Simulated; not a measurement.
Step by step: formation energy of NbN (rock salt, Fm-3m) from the elements

This concerns the formation energy of NbN (rock salt, Fm-3m) from the elements. Reaction: Nb (bcc) + 1/2 N2 (gas) → NbN (rock salt). Negative: the products are lower in energy. The value is per atom of the solid.

NbN (rock salt, Fm-3m), 2 atoms in the cell; metallic (partly filled levels) with PBE; spin state with PBE: run without spin. Conventional cell: a = b = c = 4.4216 Å, α = β = γ = 90.00°.

Setting: static, neutral cells (PAW) whose structures rest at the PBE level. The program runs with its default PAW set. Other levels take these structures, unless marked own geometry. The lattices are those relaxed with PBE, so at other levels the solids can be strained, which adds to the spread. A dispersion term (D3(BJ), or D4 for r2SCAN) was computed beside these levels and is taken off wherever the name lacks it. No Hubbard U is applied.

Total energies of the cells in eV, at zero smearing width. They compare only within one column; the weights balance every element.

| cell | atoms | weight | r2SCAN | r2SCAN (own geometry) |
|---|---|---|---|---|
| NbN (rock salt) | 2 | +2 | -4950.65066 | -4950.65171 |
| Nb (bcc) | 1 | −2 | -4563.62950 | -4563.63008 |
| N2 (gas) | 2 | −1 | -769.61785 | -769.62400 |

r2SCAN: 2 × (-4950.65066) − 2 × (-4563.62950) − (-769.61785) = -4.424 eV; dividing by 4 atoms gives -1.11 eV/atom.

r2SCAN (own geometry): 2 × (-4950.65171) − 2 × (-4563.63008) − (-769.62400) = -4.419 eV; dividing by 4 atoms gives -1.10 eV/atom.

What follows from the r2SCAN value: A formula unit of NbN has 2 atoms, so it forms with -1.1061 × 2 = -2.212 eV, or -213.4 kJ/mol at 96.485 kJ/mol per eV.
